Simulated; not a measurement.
A calculation on MgTe (P6₃/mmc, No. 194; start mp-1017510; another space group than a measured phase of this formula) returned lattice constant a 4.158 Å, lattice parameter c 6.780 Å, cohesive energy 3.18 eV/atom.

Which level of theory produced these numbers?
(A) PBEsol
(B) PBE-D3(BJ)
(C) LDA
(D) PBE

B, PBE-D3(BJ)

The others give: PBEsol 4.179 Å, 6.816 Å, 3.11 eV/atom; LDA 4.137 Å, 6.743 Å, 3.39 eV/atom; PBE 4.232 Å, 6.883 Å, 2.79 eV/atom.

Unless a cell is named, each level is at its own relaxed cell (LDA 24.98, PBE 26.69, PBE-D3(BJ) 25.38, PBEsol 25.77 Å³/atom).

Caveats: the relaxation could not lower the start's symmetry, so the cell can be a saddle point above a distorted one (PBEsol, LDA, PBE, PBE-D3(BJ)). The program's density-functional and Hartree–Fock values are scalar-relativistic unless marked +SOC, with PAW data made under PBE.

A start named mp-… is a Materials Project structure, which can be a computed phase never made.
